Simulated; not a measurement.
The parent structure is CsSnBr3 in the cubic perovskite structure (space group Pm-3m, No. 221; a = 5.829 Å).

Method: plane-wave PAW DFT at the r2SCAN level (unnamed code 500 eV), scalar-relativistic without spin-orbit coupling.

Before the change:

The band gap is 0.64 eV and the electron mass is 0.046, 0.82, 0.82 mₑ (at R). The shortest interatomic distance comes out as 2.914 Å.

Now apply this change: cell and atoms relaxed at a pressure of 0.9 GPa.

Problem. How does this affect the band gap?

Solution. The band gap falls by 0.22 eV to 0.42 eV.

Problem. Predict the new electron mass.

Solution. The electron mass (degenerate bands, along [100]) changes from 0.046, 0.82, 0.82 mₑ (at R) to 0.033, 0.78, 0.78 mₑ (at R).

Problem. Predict the new shortest interatomic distance.

Solution. The shortest interatomic distance drops by 0.036 Å (2.914 Å → 2.878 Å).

Load acts through the strain it causes; cell and atoms are relaxed under it. Masses are band curvatures over ±0.01 Å⁻¹ around the edge. Whether these cells are dynamically stable was not tested. Many cubic perovskites are stable only at high temperature; tilts and polar distortions were not tested.
